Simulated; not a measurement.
Consider a (110) superlattice of 7 layers of Ge and 7 of InP (both in the zinc blende type), in-plane lattice that of GaAs; the cell holds Ge14In7P7; the substrate's cell, relaxed on its own mesh, departs from cubic by 0.1 %.

Computed with PBE (plane waves to 420 eV, PAW). No spin–orbit coupling; PBE gaps are too small against experiment. Its k-point mesh 8×6×1, Fermi–Dirac width 0.01 eV.

Predict its period and gap.

The period comes out as 29.44 Å, the in-plane lattice vector is 4.064 Å and the strain of bulk Ge held on this lattice, in plane and along the normal is -0.24 and -0.34 %, then +0.22 %. The strain of bulk InP held on this lattice, in plane and along the normal is -3.55 and -3.64 %, then +2.76 % and the PBE gap of the superlattice over the mesh and listed points off it is under 0.05 eV.
